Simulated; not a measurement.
Start from BaHfO3 in the cubic perovskite structure (space group Pm-3m, No. 221; a = 4.158 Å).

It is then changed as follows: a hydrostatic pressure of 7.5 GPa.

Levels (PAW): PBEsol (420 eV, spin-orbit coupling left out); PBEsol+SOC (420 eV, spin-orbit coupling included).

The geometry is relaxed with PBEsol.

- PBEsol band gap: 3.66 eV
- PBEsol width of the top valence band: 0.80 eV

Q: Predict the band gap, hole mass, width of the top valence band and valence-band top at Γ from PBEsol+SOC.

A: The band gap shrinks by 0.165 eV (3.66 eV → 3.49 eV); the hole mass (degenerate bands, along [100]) amounts to 0.33, 1.9 mₑ (at Γ); the width of the top valence band increases by 0.07 eV, from 0.80 eV to 0.87 eV; the valence-band top at Γ (three highest Kramers pairs, from the VBM) comes out as 0.00, 0.00, -0.25 eV.

Single points use the geometry relaxed with PBEsol. The spin-orbit shifts are approximate. With Hf present, leaving out spin-orbit coupling can change the band edges. Load acts through the strain it causes; cell and atoms are relaxed under it. Effective masses come from finite differences of ±0.01 Å⁻¹. Stability against distortions was not tested. Competing high-pressure phases were not computed. The base started in P4mm and relaxed to Pm-3m at this level.
